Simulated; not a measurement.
Output of an unnamed-code run (abridged):

```
WARN dft: RAYON_NUM_THREADS=1 ignored (pool sized by the plan → 1); use --threads N
Pseudopotentials: kind: paw
Pseudopotential: Ru, paw, valence charge 16
Pseudopotential: Zr, paw, valence charge 12
Crystal: 2 atoms, lattice volume = 34.328 Å³
Basis set: ecut = 500 eV, 895 PW (Γ), exchange–correlation on 96×96×96 points (64 copies of the dense FFT grid, shifted against one another)
Bands: 18, of which v1, the nominal top of the filled ones, is band 14 counted from 1 (13 counted from 0)
Symmetry: 48 space group operations
Space group: Pm-3m (ITA 221), of the structure as read, at distance tolerance 3.3e-5 Å
k-points: 84 of 2197
PAW frozen core: Ru, regenerated for the run's functional
PAW frozen core: Zr, regenerated for the run's functional
Initial density: superposition of atomic densities (neutral atoms: chi_scale 0, normalization atom), corrected by the library's trained network
Initial wavefunctions: pseudopotential atomic-orbital guess
Eigensolver: davidson
Functional: x = r2scan, c = r2scan; τ floored in thin density (d = 2e-4 eV/Å³)
SCF iter   1: F=—  HF=-10087.153860 eV  |F-HF|=—  |Δ(HF+E_count)|=         —  Δρ=1.21e-2  dr2=9.06e-2  dr2_τ=3.11e-2  ethr=1.77e-3  ⟨swp⟩=4.3  Hψ=6126  notcnv=0
all-band conjugate gradients solve this SCF's bands
preconditioner: auto → none
SCF iter   2: F=—  HF=-10087.182085 eV  |F-HF|=—  |Δ(HF+E_count)|=   2.82e-2  Δρ=6.95e-3  dr2=8.91e-3  dr2_τ=4.17e-3  ethr=3.24e-4  ⟨swp⟩=1.8  Hψ=2290  notcnv=0
SCF iter   3: F=—  HF=-10087.182299 eV  |F-HF|=—  |Δ(HF+E_count)|=   2.14e-4  Δρ=2.80e-3  dr2=2.83e-3  dr2_τ=3.47e-4  ethr=3.18e-5  ⟨swp⟩=2.0  Hψ=2597  notcnv=0
SCF iter   4: F=—  HF=-10087.182373 eV  |F-HF|=—  |Δ(HF+E_count)|=   7.34e-5  Δρ=1.09e-3  dr2=3.60e-4  dr2_τ=3.21e-5  ethr=1.01e-5  ⟨swp⟩=2.1  Hψ=1731  notcnv=0
SCF iter   5: F=—  HF=-10087.182392 eV  |F-HF|=—  |Δ(HF+E_count)|=   1.97e-5  Δρ=2.64e-4  dr2=8.16e-6  dr2_τ=1.01e-6  ethr=1.28e-6  ⟨swp⟩=2.2  Hψ=1945  notcnv=0
SCF iter   6: F=—  HF=-10087.182401 eV  |F-HF|=—  |Δ(HF+E_count)|=   8.96e-6  Δρ=4.52e-5  dr2=3.09e-7  dr2_τ=5.40e-8  ethr=2.91e-8  ⟨swp⟩=2.3  Hψ=2627  notcnv=0
SCF iter   7: F=-10087.182401 eV  HF=-10087.182401 eV  |F-HF|=7.01e-9  |Δ(HF+E_count)|=   1.70e-7  Δρ=5.89e-6  dr2=1.27e-8  dr2_τ=5.76e-10  ethr=3.57e-10  ⟨swp⟩=4.9  Hψ=6417  notcnv=0
SCF 1 converged in 7 iterations: F = -10087.182401 eV  dr2 = 1.27e-8
SCF converged after 7 iterations
Free energy (F): -10087.182401 eV
Harris-Foulkes:  -10087.182401 eV  (|F-HF|=7.01e-9)
Internal energy: -10087.178710 eV  (E = F + TS)
E sigma→0 (E₀):  -10087.180556 eV
Entropy (-TS):   -0.003691 eV (-1.846 meV/atom)
Fermi energy:    19.034531 eV
--- Per-component energies (eV) ---
  E_band       = -186.497234
  E_kinetic    = 850.197762
  E_local      = -2042.142902  (includes V_loc(G=0)·N_el)
  E_nonlocal   = 422.229805
  E_hartree    = 670.888384
  E_xc         = -341.143075
  E_vxc        = -479.770532  (∫ρ·V_xc dr)
  E_paw        = -6450.316618  (= ΣΔE_a)
  E_vpaw       = -310.185696  (= ΣTr[D̂ρ^β])
  E_aug_tail   = 0.000108  (compensation charges beyond the density's cutoff)
  E_vtau       = 31.393998  (kinetic-family band-sum trace: ∫τ·v_τ [+ j·A + Jᵃ·Aᵃ] dr)
  E_ewald      = -3196.416476
  E_core_change = -0.475697  (= ΣΔE_core)
  E_smearing   = -0.003691  (= −TS)
  E_closure    = -0.000000  (closes the sum)
  Σ components = -10087.182401   (vs F -10087.182401, Δ=0.00e0)
--- Forces (eV/Å), atoms counted from 1 ---
  atom   1  Ru    -0.00000000    -0.00000000     0.00000000
  atom   2  Zr     0.00000000    -0.00000000     0.00000000
  max |Σ_I F_I| component: 2.29e-29 eV/Å
--- Stress (GPa, compression-positive) ---
        1.676482       0.000000       0.000000
        0.000000       1.676482       0.000000
        0.000000       0.000000       1.676482
  P = ⅓ Tr σ = 1.6765 GPa (16.765 kbar)
  The stress holds the Pulay correction. Without it, at fixed plane waves, as pw.x and ABINIT print it: P = 1.5534 GPa
--- Band table (eV; the first three rows and the last of 84) ---
  k-point 0: bands = ["-55.7758", "-31.6553", "-24.9854", "-24.9854", "-24.9854", "-8.7764", "-8.7764", "-8.7764", "11.8453", "13.9366", "13.9366", "17.1954", "17.1954", "17.1954", "20.9712", "20.9712", "24.0485", "24.0485"]
  k-point 1: bands = ["-55.7754", "-31.6535", "-24.9892", "-24.9847", "-24.9847", "-8.8085", "-8.7754", "-8.7754", "11.9757", "13.9982", "14.0386", "17.1805", "17.1805", "17.2290", "20.8235", "21.0226", "23.6130", "23.6130"]
  k-point 2: bands = ["-55.7745", "-31.6486", "-24.9999", "-24.9830", "-24.9830", "-8.8966", "-8.7727", "-8.7727", "12.3540", "14.1804", "14.3250", "17.1437", "17.1437", "17.3254", "20.4106", "21.1529", "22.7346", "22.7346"]
  k-point 83: bands = ["-55.7591", "-31.5282", "-25.0554", "-25.0551", "-25.0551", "-9.1876", "-9.1876", "-9.1853", "15.8464", "15.9800", "15.9800", "16.9377", "16.9377", "16.9945", "19.2580", "19.2580", "24.3630", "24.3630"]
```

The structure:

```
CELL_PARAMETERS angstrom
      3.25000     0.00000     0.00000
      0.00000     3.25000     0.00000
      0.00000     0.00000     3.25000
ATOMIC_POSITIONS crystal
  Ru 0.00000 0.00000 0.00000
  Zr 0.50000 0.50000 0.50000
```

Problem. What input produced this log?

Solution. Other spellings and defaults could give the same log, and not every line can be read from it. The input that was run (DFT, r2SCAN, plane waves, default PAW files made with PBE):

Unnamed-code input:
```yaml
# ZrRu
crystal:
  lattice:
    - [3.250000, 0.000000, 0.000000]
    - [0.000000, 3.250000, 0.000000]
    - [0.000000, 0.000000, 3.250000]
  atoms:
    - { symbol: Ru, position: [0.000000, 0.000000, 0.000000] }
    - { symbol: Zr, position: [0.500000, 0.500000, 0.500000] }
basis:
  ecutwfc: 500.0
kpoints:
  mp_grid: { grid: [13, 13, 13] }
hamiltonian:
  xc: r2scan
  pseudopotentials: { kind: paw }
scf:
  occupations: { method: gaussian, width: 0.136 }
output:
  forces: true
  eigenvalues: true
  stress: true
```

The starting cell comes from a database of published, mostly measured structures (it also holds non-ambient and calculated ones), without a prior relaxation at this level. Spin polarisation is off. The unnamed code's pressure includes its estimate of the finite-basis (Pulay) stress.

The unnamed code is a quantum-chemistry and plane-wave program.
